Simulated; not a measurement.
Defect migration in chalcopyrite CuInS2: interstitial Li, charge state +1. The step: one Li atom jumps by itself; the atom moves 2.24 Å along (-0.25, -0.20, 0.12) of the unit cell; the moving atom starts with neighbours Cu at 2.76, Cu at 2.78, Cu at 2.79; In at 2.97, In at 2.98, In at 3.00; 2 S at 2.35, S at 2.45, S at 2.49 Å and ends with 2 Cu at 2.43; 2 In at 2.81; S at 2.39, 2 S at 2.73, S at 2.74, S at 2.77 Å. DFT values are from the program (plane-wave PAW, 420 eV unless said) in a cell of 64 host sites, spin-restricted, static, with no finite-size correction. The charge state is imposed; whether it is stable for some Fermi level was not computed. Sites that were not tried may lie lower. For the PBE band: the saddle point's order was not checked.

```csv
Level,Forward barrier (eV),Cost of the band or of the saddle's single point
"PBE, one k-point at (0.250, 0.250, 0.250), band relaxed",0.35,very roughly 80 core-minutes
"PBE, a 2×2×2 k-point mesh shifted by half a step, same geometries",0.36,about 7 core-minutes (a rough figure)
"r2SCAN at 500 eV, one k-point at (0.250, 0.250, 0.250), same geometries",(withheld),roughly 6 core-minutes
```

Problem. What belongs in the gaps?

Solution. 
- r2SCAN at 500 eV, one k-point at (0.250, 0.250, 0.250), same geometries, Forward barrier (eV): 0.34

The program is a quantum-chemistry and plane-wave code.
